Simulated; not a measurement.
Subject: the formation energy of MgO (distorted rock salt, I4/mmm) from the elements. Reaction: Mg (hcp) + 1/2 O2 (gas) → MgO (distorted rock salt). The sign is products less reactants. The value is per atom of the solid.

MgO (distorted rock salt, I4/mmm), 4 atoms in the cell, strained: lattice held at the given values, k-point mesh 10×10×7 on the run's own vectors.
```
CELL_PARAMETERS angstrom
      2.96843     0.00000     0.00000
      0.00000     2.96843     0.00000
      0.00000     0.00000     4.22138
ATOMIC_POSITIONS crystal
  Mg 0.00000 0.00000 0.00000
  O  0.50000 0.50000 0.00000
  O  0.00000 0.00000 0.50000
  Mg 0.50000 0.50000 0.50000
```

Mg (hcp, P6₃/mmc), 2 atoms in the cell, k-point mesh 24×24×12 on the run's own vectors. Conventional cell: a = b = 3.1950 Å, c = 5.1963 Å, α = β = 90.00°, γ = 120.00°.

An isolated O2 molecule (triplet) in a box of 11 × 11 × 13 Å.

All numbers come from an electronic-structure code, plane waves with PAW, its PAW set soft_1, cutoff 420 eV, 500 eV for r2SCAN. The structures are at rest with PBE, within the held lattices; other levels are single points on them. HSE06 runs on coarser k-point meshes, mended by the PBE difference between the two meshes. Some cells are metallic or hold partly filled levels, where a hybrid on a coarse mesh is less sure. Neutral cells; Fermi-Dirac smearing of at most 0.10 eV in the solids, energies taken to zero width. The lattices are those relaxed with PBE or held as stated, so at other levels the solids can be strained, which adds to the spread. A dispersion term (D3(BJ), or D4 for r2SCAN) was computed beside these levels and is taken off wherever the name lacks it. Space groups of crystals are read within 0.01 Å. Static lattices, no vibrational contributions.

Question: Give the value at the level r2SCAN.

Answer: -2.97 eV/atom, for Mg (hcp) + 1/2 O2 (gas) → MgO (distorted rock salt).

Question: List the value at the remaining levels and say how far they part.

Answer: 
| Method | value (eV/atom) | less r2SCAN |
|---|---|---|
| HSE06 | -2.80 | 0.17 |

The levels shown span 0.17 eV/atom, from r2SCAN (-2.97) to HSE06 (-2.80).
